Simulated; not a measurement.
# ZrN, point defects

Consider an 8-atom supercell of ZrN in the rock salt structure (space group Fm-3m, No. 225; a = 4.5952 Å) at its relaxed geometry.

One neutral defect a cell, atoms relaxed at fixed cell.

Method: PBE, no spin-orbit coupling, earlier PAW set.

```tsv
case	pressure	largest displacement of a host atom from its site in the perfect cell
perfect supercell	0.0 GPa	–
Li interstitial (started 1.80 Å from the nearest host atom)	18.8 GPa	0.20 Å
H interstitial (started 1.99 Å from the nearest host atom)	___	___
Zr interstitial (started 1.80 Å from the nearest host atom)	80.2 GPa	0.34 Å
N interstitial (started 1.99 Å from the nearest host atom), symmetric start	31.9 GPa	0.25 Å
N vacancy	-0.3 GPa	0.00 Å
```

Complete the table.


- H interstitial (started 1.99 Å from the nearest host atom), pressure: 7.1 GPa
- H interstitial (started 1.99 Å from the nearest host atom), largest displacement of a host atom from its site in the perfect cell: 0.13 Å

The cell is small, so the values are those of an ordered compound at a high defect concentration; dilute-limit values will differ. Around the N vacancy, each neighbouring Zr atom lies midway between the vacancy and its periodic image, so symmetry holds it in place: the 0.00 Å comes from the small cell and doesn't show that an isolated vacancy leaves its neighbours unmoved. Defects with a symmetric start kept the site's symmetry and may sit on a saddle; the others started slightly shaken. All final runs are without spin polarisation. An odd electron count without spin: LiZr4N4, Zr4HN4, Zr4N5 and Zr4N3.
